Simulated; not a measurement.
Cu on monolayer 1H WS2, one in a 3x3 cell, energies for each (79.2 Å²). Energies are against an atom of fcc Cu, without zero-point or thermal terms; each row is named by its start.

Host crystal: monolayer 1H WS2, with a band gap (PBE, scalar-relativistic without spin-orbit coupling).

Calculation: PBE (plane waves to 420 eV, PAW).

Set-up: 28 atoms; mesh 2x2x1; 0.01 eV smearing; dipole correction on; 1 atoms held, the rest relaxed; each run with such symmetry as its start has; spin-polarised, no spin-orbit, no U, no dispersion correction.

A negative adsorption energy means that the adsorbate is more stable on the surface than in its reference. Starts that drift may end in the same place. Heights count from the host atoms within 0.3 Å of the top one. Moments of ungapped slabs depend on the mesh.

```tsv
starting site	E_ads (eV)	height (Å)	nearest host atom (Å)	bonded to	change of the vacuum step (eV)	lateral drift (Å)	moment (μB)
top S	2.86	2.18	S 2.19	S	-0.03	0.0	1.0
over W at depth 1.6 Å	2.48	1.32	S 2.28	3 S + W	-0.22	0.0	0.5
hollow S-S-S	2.58	1.51	S 2.36	3 S	-0.38	0.0	0.5
bridge S-S (span 3.2 Å)	2.58	1.52	S 2.36	3 S	-0.38	0.9	0.5
```
